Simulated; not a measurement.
## YN: stress against strain

YN (rock salt, Fm-3m, 14.667 Å³/atom and stress up to 0.01 GPa in the relaxed cell, cube axes along x, y and z) under a strain ε along a cube axis (axis z), the other axes held. r2SCAN in a plane-wave DFT program (PAW, default set), 500 eV, 12×12×12 Γ-centred mesh, Fermi-Dirac smearing 0.05 eV; ions are relaxed, or left where forces stay under 0.02 eV/Å, within the symmetry of each cell. Stress is positive for a compressed cell.

Here s stands for strain and y for stress zz.

| strain (%) | stress zz (GPa) |
|---|---|
| -3.00 | ? |
| -1.50 | 5.52 |
| -1.00 | 3.57 |
| -0.50 | 1.73 |
| 0.00 | 0.00 |
| 0.50 | -1.63 |
| 1.00 | -3.15 |
| 1.50 | -4.59 |

Question: Fit y against s with a straight line, and predict the withheld value at s = -3.00.

Answer: Means: s 0, y 0.207. About the means, the sum of products is -23.565 and the sum of squares of s is 7.0000; the slope is their ratio. Least squares gives y = 0.207 - 3.3664·s. Residuals (row less fit): 0.263, -0.003, -0.160, -0.207, -0.154, 0.009, 0.253; standard error 0.212 (degrees of freedom: 5). The slope gives the elastic constant C11 = 337 ± 8 GPa (± standard error of the fit, which holds the terms cut off). At the withheld row, y = 0.207 - 3.3664 × (-3.0) = 10.306 GPa. The calculation gives 12.13 GPa, 1.824 GPa above the prediction (10.9 % of the range of y in the table). The row lies outside the fitted rows, so this is an extrapolation. From the scatter of the fitted rows alone, a prediction at this place has a standard error of 0.331 GPa, so the miss is 5.5 times that.

A polynomial of degree 2 through the 12 other runs of the series gives 12.01 there, so most of the miss is curvature that the fit leaves out. Rows are the converged runs of the series near zero and its far end; series whose fitted rows scatter by over a few per cent of the range, as at a crossing or softening among them, aren't shown in this form, nor equations of state whose B0' disagrees with the runs' pressures. Most that stay on the fit to the last digits aren't either.
